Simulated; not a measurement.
Start from CdSe in the zinc blende structure (space group F-43m, No. 216; a = 6.1964 Å). Axes: x, y, z lie along the cube axes.

Computed with PBE, PAW, 420 eV (no SOC), earlier PAW set.

Strains are applied to the cell and any free atomic positions relax; under biaxial strain the out-of-plane vector relaxes too.

One change was made to it. Results:

The band gap shrinks by 0.07 eV to 0.42 eV; the pressure (mean of the normal stresses, compression positive) goes up by 4.0 kbar (-0.1 kbar → 3.9 kbar).

Which of these changes matches the shifts?
(A) isotropic strain −1.38 %
(B) uniaxial strain ε_xx = +0.28 %
(C) strain tensor (xx, yy, zz, yz, xz, xy) = (+1.33, −3.29, +1.06, +0.62, +0.03, +0.10) %
(D) isotropic strain −0.61 %
(E) biaxial strain +0.36 %, plane normal [111], relaxed out of plane

C, strain tensor (xx, yy, zz, yz, xz, xy) = (+1.33, −3.29, +1.06, +0.62, +0.03, +0.10) %. For comparison, the band gap in the other runs: isotropic strain −0.61 % gives 0.53 eV; isotropic strain −1.38 % gives 0.58 eV; uniaxial strain ε_xx = +0.28 % gives 0.48 eV; biaxial strain +0.36 %, plane normal [111], relaxed out of plane gives 0.47 eV.

No phonon test of stability was made.
